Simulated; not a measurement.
The reference is TlCl in the CsCl type structure (space group Pm-3m, No. 221; a = 3.9001 Å). Axes: x, y, z lie along the cube axes.

Method: PBE, PAW, 420 eV (no SOC).

Strains are applied to the cell and any free atomic positions relax; under biaxial strain the out-of-plane vector relaxes too.

One change was made to it. Results:

```csv
quantity,base,after
band gap,2.20 eV,2.15 eV
energy relative to the base (free energy F),0 meV/atom,+2.5 meV/atom
```

What was done to the base?
A. biaxial strain −2.50 %, plane normal [111], relaxed out of plane
B. biaxial strain −1.25 %, plane normal [111], relaxed out of plane
C. biaxial strain +0.42 %, plane normal [111], relaxed out of plane
D. biaxial strain −1.67 %, plane normal [111], relaxed out of plane
E. biaxial strain +1.25 %, plane normal [111], relaxed out of plane

A, biaxial strain −2.50 %, plane normal [111], relaxed out of plane. For comparison, the energy relative to the base in the other runs: biaxial strain +1.25 %, plane normal [111], relaxed out of plane gives +0.7 meV/atom; biaxial strain −1.25 %, plane normal [111], relaxed out of plane gives +0.7 meV/atom; biaxial strain −1.67 %, plane normal [111], relaxed out of plane gives +1.2 meV/atom; biaxial strain +0.42 %, plane normal [111], relaxed out of plane gives +0.1 meV/atom.

With Tl present, leaving out spin-orbit coupling can change the band edges. Stability against distortions was not tested.
